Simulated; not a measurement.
The reference is NaNbO₃ in the cubic perovskite structure (space group Pm-3m, No. 221; a = 3.948 Å; a model cell). Axes: x, y, z lie along the cube axes.

Calculations: r2SCAN (PAW; 500 eV plane waves; without spin-orbit coupling).

Perturbation: every lattice vector is shortened by 1.06 %; the atoms relax in the strained cell.

Predict the stress tensor and what it implies for the stiffness.

Stress of the strained cell less that of the base (GPa, compression positive):
```
   6.82    0.00    0.00
   0.00    6.82    0.00
   0.00    0.00    6.82
```

Then B = −ΔP/(ΔV/V₀) with ΔV/V₀ = -0.0315 gives secant stiffness values (nonlinear terms included at this strain): B ≈ 217 GPa.

As a check, the harmonic strain energy −½ V₀ Δσ:ε is 8.3 meV/atom; the computed energy rise is 8.0 meV/atom.

Whether these cells are dynamically stable was not tested. Many cubic perovskites are stable only at high temperature; tilts and polar distortions were not tested.
